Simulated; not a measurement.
**Cu: Cu vacancy, symmetric start**

Start from an 8-atom supercell of Cu in the fcc (Cu type) structure (space group Fm-3m, No. 225; a = 3.564 Å) at its relaxed geometry.

It is then changed as follows: a neutral Cu vacancy, symmetric start, atoms relaxed at fixed cell.

Calculations: DFT with PBEsol, PAW potentials and a 420 eV plane-wave cutoff, without spin-orbit coupling. Γ-centred 8×8×8 mesh, Fermi–Dirac width 0.05 eV.

The pressure drops by 6.2 GPa to -6.1 GPa and the largest displacement of a host atom from its site in the perfect cell comes out as 0.00 Å.

In so small a cell the defect repeats every few ångströms: this is an ordered compound, not a dilute defect. The run kept the full symmetry, which fixes every remaining atom of this cell in place: the zero displacement follows from that and doesn't show that atoms around a lone vacancy stay put. The structure may sit on a saddle. All final runs are without spin polarisation. The defect cell is not spin-polarised.
